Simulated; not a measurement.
## A computed series for FeCo: magnetic orders

The reference is FeCo in the CsCl type structure (space group Pm-3m, No. 221; a = 2.845 Å; ferromagnetic).

Each order is relaxed in cell and atoms; arrows give the starting signs on the magnetic atoms.

The values are results of PBE, no spin-orbit coupling, not measurements.

Notes on the quantities. energy relative to the base: σ→0; to 0.01 eV only: unlike meshes or grids.

```json
[
 {"case": "base", "lattice parameter a": "2.845 Å", "magnetic state": "ferromagnetic", "energy relative to the base": "0.00 eV/atom"},
 {"case": "↑↓ start, q = (0, 0, 0), 2 atoms", "lattice parameter a": "2.845 Å", "magnetic state": "ferromagnetic", "energy relative to the base": "0.00 eV/atom"},
 {"case": "non-magnetic", "lattice parameter a": "___", "magnetic state": "–", "energy relative to the base": "___"},
 {"case": "↑↓↑↓ start, q = (1/2, 1/2, 1/2), 4 atoms", "lattice parameter a": "–", "magnetic state": "___", "energy relative to the base": "___"},
 {"case": "↑↑↑↓ start, q = (0, 0, 1/2), 4 atoms", "lattice parameter a": "2.845 Å", "magnetic state": "ferromagnetic", "energy relative to the base": "0.00 eV/atom"}
]
```

**Question.** Complete the table.

**Answer.** 
- non-magnetic, lattice parameter a: 2.762 Å
- non-magnetic, energy relative to the base: +0.55 eV/atom
- ↑↓↑↓ start, q = (1/2, 1/2, 1/2), 4 atoms, magnetic state: antiferromagnetic (moments cancel)
- ↑↓↑↓ start, q = (1/2, 1/2, 1/2), 4 atoms, energy relative to the base: +0.22 eV/atom

Other magnetic orders, which the real material may have, were not ruled out. No phonon test of stability was made. In the ↑↓↑↓ run (arrows in the order Fe, Fe, Co, Co) the Co moments fell to zero, so that only the Fe atoms are antiferromagnetic. Seeded moments were also not kept for ↑↓ start, q = (0, 0, 0), 2 atoms and ↑↑↑↓ start, q = (0, 0, 1/2), 4 atoms. Spin-polarised in the final run: ↑↓ start, q = (0, 0, 0), 2 atoms, base, ↑↓↑↓ start, q = (1/2, 1/2, 1/2), 4 atoms and ↑↑↑↓ start, q = (0, 0, 1/2), 4 atoms; the other runs are not.
